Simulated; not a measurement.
# MgO (rock salt type) under epitaxial strain on (001)

In-plane vectors held, the normal and the atoms relaxed at PBE; strains carry about 0.1 % of mesh error. Materials are held in the type named, stable or not.

Levels used, each named beside its values: PBE (plane waves to 420 eV, PAW); r2SCAN (plane waves to 500 eV, PAW); PBE with spin-orbit coupling (plane waves to 420 eV, PAW); HSE06 (plane waves to 420 eV, PAW); HSE06 with spin-orbit coupling (plane waves to 420 eV, PAW). Geometries and values that name no level are of the first. Values not marked SOC have no spin–orbit coupling; PBE gaps are too small against experiment. HSE06 ran on meshes of its own (7×7×5, 6×6×4, 6×6×5, 5×5×4); its edges and gaps are taken over the mesh and over extra points off it, mostly where PBE has its edges.

| in-plane lattice of | strain a1 (%) | strain a2 (%) | strain along the normal (%) | PBE gap (eV) | HSE06 gap (eV) | HSE06+SOC gap (eV) |
|---|---|---|---|---|---|---|
| AlN | -4.30 | -4.30 | +3.33 | 4.88 | 6.60 | – |
| VN | -3.27 | -3.27 | +2.44 | 4.78 | 6.50 | – |
| MgO -3 % | -3.00 | -3.00 | +2.22 | 4.76 | 6.48 | – |
| MgO -2 % | -2.00 | -2.00 | +1.44 | 4.66 | 6.38 | – |
| ZnO -3 % | -1.26 | -1.26 | +0.88 | 4.59 | 6.30 | 6.30 |
| MgO -1 % | -1.00 | -1.00 | +0.70 | 4.56 | 6.28 | – |
| ZnO -1 % | +0.78 | +0.78 | -0.52 | 4.36 | 6.05 | 6.04 |
| TiC | +1.87 | +1.87 | (withheld) | 4.20 | 5.88 | – |
| MgO +2 % | +2.00 | +2.00 | (withheld) | 4.19 | 5.86 | – |
| ScN -3 % | +2.88 | +2.88 | -1.78 | 4.06 | – | – |
| MgO +3 % | +3.00 | +3.00 | -1.85 | 4.05 | 5.71 | – |
| ZnO +2 % | +3.83 | +3.83 | (withheld) | 3.93 | 5.58 | 5.56 |
| TaN | +3.90 | +3.90 | -2.34 | 3.92 | 5.57 | – |
| ZnO +3 % | +4.85 | +4.85 | -2.84 | 3.79 | 5.42 | 5.41 |

What belongs in the gaps?


- ZnO +2 %, strain along the normal (%): -2.31
- MgO +2 %, strain along the normal (%): -1.27
- TiC, strain along the normal (%): -1.19
